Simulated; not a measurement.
# Short convergence ladders for LiCrS₂ (P3m1, 4 atoms in the cell)

```
LiCrS2
1.0
    3.48382     0.00000     0.00000
   -1.74191     3.01708     0.00000
    0.00000     0.00000     5.95347
Li Cr S
1 1 2
Direct
  0.00000   0.00000   0.50840
  0.00000   0.00000   0.00000
  0.66667   0.33333   0.77636
  0.33333   0.66667   0.22364
```
Moments meant for the start (each program seeds them in its own way; μB, in the order of the atoms Li Cr S S): 0.0 3.0 0.0 0.0.

Base method: LDA (PW92), default PAW files made with PBE (plane waves).

Base settings: basis.ecutwfc = 420 eV; kpoints.mp_grid.grid = 8 8 4; hamiltonian.xc = lda; hamiltonian.pseudopotentials = {kind: paw} (the program's default PAW files); magnetization.spin_polarized = true; scf.occupations.method = fermi_dirac; scf.occupations.width = 0.02 eV.

The count of work is k-points × plane waves × bands × iterations; it is no time. Core times come from one kind of shared machine, to one figure; runs under 30 s give none.

**The cutoff for other potential files**

Level: DFT, LDA (PW92), plane waves, harder PAW files (source: dft) made with PBE.

In this ladder: hamiltonian.pseudopotentials = {kind: paw, source: dft}.

The second cell is the first with its lattice scaled by 0.98.

The mesh stays at the base's, so the ladder's end is converged at best in this setting alone.

The first pressure column holds the program's estimate of the finite-basis (Pulay) stress, which hides part of the cutoff error; the other is without it.

Only quantities that move along the ladder and can be compared are tabulated.

| basis.ecutwfc | free energy less the last step's (meV/atom) | energy of the compressed cell less the first (meV/atom) | pressure (GPa) | pressure without the Pulay estimate (GPa) | largest difference of a force vector from the last step's (eV/Å) | count of work / last | core time / last (rough) |
|---|---|---|---|---|---|---|---|
| 420 eV | 1235.79 | -11.97 | -5.50 | -64.65 | 0.052 | 0.11 | – |
| 510 eV | 274.17 | -18.88 | -5.73 | -21.97 | 0.002 | 0.14 | – |
| 650 eV | 23.39 | -18.40 | -5.70 | -7.55 | 0.001 | 0.21 | – |
| 790 eV | 2.06 | -18.21 | -5.69 | -5.86 | 0.001 | 0.27 | – |
| 930 eV | 0.55 | -18.25 | -5.70 | -5.71 | 0.000 | 0.35 | – |
| 1115 eV | 0.33 | -18.27 | -5.70 | -5.71 | 0.000 | 0.47 | 0.4 |
| 1395 eV | 0.11 | -18.27 | -5.70 | -5.70 | 0.000 | 0.65 | 0.6 |
| 1860 eV | 0.00 | -18.28 | -5.70 | -5.70 | 0.000 | 1.0 | 1 |

Coarsest basis.ecutwfc that holds the forces within 0.01 eV/Å of the last step, with all finer ones: 510 eV, at 0.14 of the last step's count of work; the step before is off by 0.052 eV/Å.

Coarsest basis.ecutwfc that holds the energy of the compressed cell less the first within 1 meV/atom of the last step, with all finer ones: 510 eV, at 0.14 of the last step's count of work; the step before is off by 6.3 meV/atom.

Coarsest basis.ecutwfc that holds the pressure without the Pulay estimate within 0.2 GPa of the last step, with all finer ones: 790 eV, at 0.27 of the last step's count of work; the step before is off by 1.9 GPa.

The energy difference between the two cells stays within 1 meV/atom of the last step's from 510 eV on, the total only from 930 eV on: much of the error is common to both cells and cancels.

At the lowest cutoff the pressure without the Pulay estimate lies 58.9 GPa under the last step's, the usual sign of Pulay stress in an incomplete plane-wave basis.

**The relaxed cell against the cutoff**

On LiCrS2 (P-3m1, 4 atoms in the cell): atoms on their sites.

In this ladder: relax = cell and atoms.

The mesh stays at the base's, so the ladder's end is converged at best in this setting alone.

Only quantities that move along the ladder and can be compared are tabulated.

| basis.ecutwfc | relaxed volume (Å³/atom) | relaxation steps | core time / last (rough) |
|---|---|---|---|
| 210 eV | 14.219 | 31 | 0.9 |
| 250 eV | 14.591 | 26 | 0.9 |
| 295 eV | 14.627 | 16 | 0.8 |
| 355 eV | 14.627 | 7 | 0.4 |
| 420 eV | 14.627 | 5 | – |
| 505 eV | 14.623 | 5 | 0.5 |
| 630 eV | 14.622 | 5 | 0.7 |
| 840 eV | 14.622 | 5 | 1 |

Coarsest basis.ecutwfc that holds the relaxed volume within 0.073 Å³/atom of the last step, with all finer ones: 250 eV; the step before is off by 0.40 Å³/atom.

At the lowest cutoff the cell relaxes to a volume 2.8 % smaller than at the highest. The program relaxes on a stress corrected for the finite basis.

On the base run: the starting cell comes from a database of computed structures (which also holds hypothetical and non-ambient phases and stackings), without a prior relaxation at this level. Its lattice was rescaled by up to half a per cent. One atom was moved a little off its site on purpose. With one magnetic atom in the cell only a parallel order is possible.

Keys are those of the program.
